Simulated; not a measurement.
## A computed series for BaAg2GeS4: response to strain

The parent structure is BaAg2GeS4 (space group I-42m, No. 121; a = 6.7264 Å, c = 8.0504 Å). Axes: x, y, z lie along a, b, c of the conventional cell.

Strains are applied to the cell and any free atomic positions relax; under biaxial strain the out-of-plane vector relaxes too.

The values are results of an electronic-structure code, PBEsol, PAW, cutoff 420 eV, no spin-orbit coupling, not measurements.

Notes on the quantities. pressure: mean of the normal stresses, compression positive.

```json
[
 {"change": "base", "out-of-plane strain": "–", "smallest direct gap": "0.94 eV", "pressure": "0.00 GPa"},
 {"change": "biaxial strain +0.75 %, plane normal [001], relaxed out of plane", "out-of-plane strain": "-1.15 %", "smallest direct gap": "0.91 eV", "pressure": "-0.46 GPa"},
 {"change": "biaxial strain +1.50 %, plane normal [001], relaxed out of plane", "out-of-plane strain": "-2.16 %", "smallest direct gap": "0.89 eV", "pressure": "-0.95 GPa"},
 {"change": "biaxial strain +2.25 %, plane normal [001], relaxed out of plane", "out-of-plane strain": "-3.08 %", "smallest direct gap": "0.89 eV", "pressure": "-1.42 GPa"},
 {"change": "biaxial strain +3.00 %, plane normal [001], relaxed out of plane", "out-of-plane strain": "(withheld)", "smallest direct gap": "(withheld)", "pressure": "(withheld)"}
]
```

**Question.** Fill in the withheld entries from the trend.

**Answer.** 
- biaxial strain +3.00 %, plane normal [001], relaxed out of plane, out-of-plane strain: -3.91 %
- biaxial strain +3.00 %, plane normal [001], relaxed out of plane, smallest direct gap: 0.90 eV
- biaxial strain +3.00 %, plane normal [001], relaxed out of plane, pressure: -1.89 GPa

Stability against distortions was not tested.
